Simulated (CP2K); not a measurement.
Input and output of a self-consistent single point for HfS2 (P-3m1, 3 atoms in the cell) (CP2K).

Computed with CP2K with PBE, GPW, DZVP-MOLOPT-SR-GTH basis, GTH-PBE potentials (GTH_POTENTIALS).

The change in words: lattice scaled by 0.98. Reference geometry:
```xyz
3
Lattice="3.6171 0.0000 0.0000 -1.8085 3.1325 0.0000 0.0000 0.0000 6.0180" Properties=species:S:1:pos:R:3 pbc="T T T"
Hf     0.0000     0.0000     0.0000
S      1.8085     1.0442     4.5975
S      0.0000     2.0883     1.4206
```

Reference input (self-consistent single point, DFT PBE, GPW, DZVP-MOLOPT-SR-GTH basis, GTH-PBE potentials (GTH_POTENTIALS)): CUTOFF = 500 Ry; REL_CUTOFF = 50 Ry; KPOINTS/SCHEME = MONKHORST-PACK 7 7 4; GAMMA_CENTERED = T; XC_FUNCTIONAL = PBE; Hf/BASIS_SET = DZVP-MOLOPT-SR-GTH; Hf/POTENTIAL = GTH-PBE-q12; S/BASIS_SET = DZVP-MOLOPT-SR-GTH; S/POTENTIAL = GTH-PBE-q6; METHOD = GPW; EPS_DEFAULT = 1e-10; NGRIDS = 5. This run's input differs from it in these lines:

```diff
@@ -59,4 +59,4 @@
     &CELL
-      ABC 3.61709400 3.61709375 6.01801600
-      ALPHA_BETA_GAMMA 90.00000000 90.00000000 120.00000231
+      ABC 3.54475200 3.54475176 5.89765600
+      ALPHA_BETA_GAMMA 90.00000000 90.00000000 120.00000228
       PERIODIC XYZ
```

Output, abridged:

```
 SCF WAVEFUNCTION OPTIMIZATION

  Step     Update method      Time    Convergence         Total energy    Change
     1 NoMix/Diag. 0.20E+00      -     1.60539469       -70.0678107230 -7.01E+01
     2 Broy./Diag. 0.20E+00      -     0.07615684       -69.7800908734  2.88E-01
     3 Broy./Diag. 0.20E+00      -     0.11600095       -69.8696562850 -8.96E-02
     4 Broy./Diag. 0.20E+00      -     0.03858251       -69.8773157655 -7.66E-03
     5 Broy./Diag. 0.20E+00      -     0.02084230       -69.8663063079  1.10E-02
     6 Broy./Diag. 0.20E+00      -     0.00364036       -69.8463379676  2.00E-02
   [... 2 lines left out ...]
     9 Broy./Diag. 0.20E+00      -     0.00059825       -69.8314401185 -2.91E-03
    10 Broy./Diag. 0.20E+00      -     0.00003644       -69.8325797900 -1.14E-03
    11 Broy./Diag. 0.20E+00      -     0.00003785       -69.8324286930  1.51E-04
    12 Broy./Diag. 0.20E+00      -     0.00000056       -69.8323549755  7.37E-05
  *** SCF run converged in    12 steps ***

  Overlap energy of the core charge distribution:               0.00000000217696
  Self energy of the core charge distribution:               -120.89776790309064
  Core Hamiltonian energy:                                     26.59798827994101
  Hartree energy:                                              35.17271286741562
  Exchange-correlation energy:                                -10.70528822196610

  Total energy:                                               -69.83235497552316

 ENERGY| Total FORCE_EVAL ( QS ) energy [hartree]            -69.832363368221678

 FORCES| Atomic forces [hartree/bohr]
 FORCES|   Atom     x               y               z               |f|
 FORCES|      1  2.85297506E-13 -1.54828648E-08  2.84589243E-08   3.23979856E-08
   [... lines left out ...]

 STRESS| Analytical stress tensor [bar]
 STRESS|                        x                   y                   z
 STRESS|      x        8.60971890477E+04  -1.36583853996E+00   1.15738311397E+00
 STRESS|      y       -1.36583853996E+00   8.60956195137E+04  -5.41111827079E-01
 STRESS|      z        1.15738311397E+00  -5.41111827079E-01   8.14166443128E+04
 STRESS| 1/3 Trace                                             8.45364842914E+04
```

The run converged in 12 iterations. Against the reference run the free energy rises by 40.4 meV/atom, the pressure goes from 1.59 to 8.45 GPa, the largest force goes from 0.286 to 1.106 eV/Å and the gap on the mesh goes from 1.336 to 1.279 eV.

The starting cell comes from a database of computed structures (which also holds hypothetical and non-ambient phases and stackings), without a prior relaxation at this level. Its lattice was rescaled by a random factor within 2.5 % of one. For this run, on top of that: lattice scaled by 0.98. Spin-orbit coupling is off. Values carry the incompleteness of an atom-centred basis. With a pressure of about 8 GPa the cell is away from its equilibrium volume at this level. Forces in this geometry exceed 1 eV/Å.
